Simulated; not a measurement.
**K: pressure series**

Base system: K in the bcc (W type) structure (space group Im-3m, No. 229).

```
K
1.0
   -2.60731     2.60731     2.60731
    2.60731    -2.60731     2.60731
    2.60731     2.60731    -2.60731
K
1
Direct
  0.00000   0.00000   0.00000
```

Cell and atoms are relaxed at each pressure.

Calculations: PBEsol (PAW; 420 eV plane waves; spin-orbit coupling left out).

Notes on the quantities. enthalpy: H = E + PV relative to the base's energy.

```csv
variant,enthalpy,volume per atom
base,–,70.90 Å³
pressure 0.3 GPa,+0.13 eV/atom,66.08 Å³
pressure 0.7 GPa,+0.29 eV/atom,61.41 Å³
pressure 1.5 GPa,+0.58 eV/atom,55.14 Å³
pressure 3 GPa,+1.06 eV/atom,48.04 Å³
pressure 5 GPa,+1.62 eV/atom,42.31 Å³
pressure 7.5 GPa,+2.24 eV/atom,37.70 Å³
pressure 10 GPa,+2.80 eV/atom,34.43 Å³
```

Load acts through the strain it causes; cell and atoms are relaxed under it. Whether these cells are dynamically stable was not tested. No other phases were tried under pressure.
